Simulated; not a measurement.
Base system: CsPbBr3 in the cubic perovskite structure (space group Pm-3m, No. 221; a = 6.003 Å). Axes: x, y, z lie along the cube axes.

Level of theory: PBE (PAW; 420 eV plane waves; no spin-orbit coupling).

Base values:

| Quantity | Result |
|---|---|
| Pressure | 0.00 GPa |

One thing is altered: compressive biaxial strain of 2.40 % in the plane normal to [001], as in epitaxy on a mismatched substrate; the out-of-plane cell vector and the atoms relax.

Question: What does the calculation give for the pressure after the change?

Answer: The pressure (mean of the normal stresses, compression positive) goes from zero to 0.88 GPa.

Question: What happens to the out-of-plane strain?

Answer: The out-of-plane strain comes out as +0.79 %.

Question: Predict the new electron mass.

Answer: The electron mass is 0.090 mₑ out of plane, 0.75 mₑ in plane (at R).

With Pb present, leaving out spin-orbit coupling can change the band edges. The levels and masses belong to the bands next to the band gap. Masses are band curvatures over ±0.01 Å⁻¹ around the edge. Stability against distortions was not tested. Many cubic perovskites are stable only at high temperature; tilts and polar distortions were not tested. This is not the structure that CsPbBr3 has at room temperature and ambient pressure.
